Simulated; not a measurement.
A structure of WTe2 on PtS2 (PtS2 octahedral (1T); WTe2 trigonal-prismatic (1H), a metastable form; with S of the lower layer towards Te of the upper; layers strained to one cell) off equilibrium:

```yaml
crystal:
  lattice:
    - [3.54132, 0.00000, 0.00000]
    - [-1.77066, 3.06688, 0.00000]
    - [0.00000, 0.00000, 27.18000]
  atoms:
    - { symbol: S, position: [0.66667, 0.33333, 0.33113] }
    - { symbol: Pt, position: [0.00000, 0.00000, 0.37638] }
    - { symbol: S, position: [0.33333, 0.66667, 0.42163] }
    - { symbol: Te, position: [0.00000, 0.00000, 0.53569] }
    - { symbol: W, position: [0.33333, 0.66667, 0.60228] }
    - { symbol: Te, position: [0.00000, 0.00000, 0.66887] }
```

Method: PBE (plane waves to 420 eV, PAW). No spin–orbit coupling. Its k-point mesh 9×9×1, Fermi–Dirac width 0.01 eV. A dipole correction is on.

Question: What forces act on the atoms (eV/Å, in the order given)?

Answer: 
```
atom     Fx     Fy      Fz
----  -----  -----  ------
S1    0.000  0.000  -0.261
Pt2   0.000  0.000  -0.032
S3    0.000  0.000   0.120
Te4   0.000  0.000  -0.052
W5    0.000  0.000   0.071
Te6   0.000  0.000   0.154
```
